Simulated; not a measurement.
The starting structures come from a database of crystals and need not be the phases stable at ambient conditions.

Evanescent states of Rb3YF6 (I4/mmm, not sure to be the ambient phase, 10 atoms a cell, 24.8 Å³ an atom) along the normal of (110)

The numbers are results of r2SCAN (plane waves, PAW), not measurements.

The gap is the functional's own, uncorrected, and κ follows it; spin-orbit coupling is left out.

Energies count from the valence-band top; κ is the least over a 6×6 mesh across the current.

```
E (eV)  κ (1/Å)  where
------  -------  -----
0.14      0.203  off Γ
0.41      0.338  off Γ
0.68      0.423  off Γ
0.94      0.479      Γ
1.22      0.517      Γ
1.49        [?]      Γ
1.75        [?]      Γ
2.02        [?]      Γ
2.29        [?]      Γ
2.56        [?]      Γ
2.83        [?]      Γ
3.10        [?]      Γ
3.38        [?]      Γ
3.65        [?]      Γ
3.92        [?]      Γ
4.18        [?]      Γ
4.46      0.409      Γ
4.72      0.371      Γ
5.00      0.324      Γ
5.26      0.267      Γ
5.54      0.186      Γ
```

Complete the blanks.


- 1.49, κ (1/Å): 0.542
- 1.75, κ (1/Å): 0.556
- 2.02, κ (1/Å): 0.562
- 2.29, κ (1/Å): 0.561
- 2.56, κ (1/Å): 0.556
- 2.83, κ (1/Å): 0.546
- 3.10, κ (1/Å): 0.532
- 3.38, κ (1/Å): 0.515
- 3.65, κ (1/Å): 0.495
- 3.92, κ (1/Å): 0.470
- 4.18, κ (1/Å): 0.442
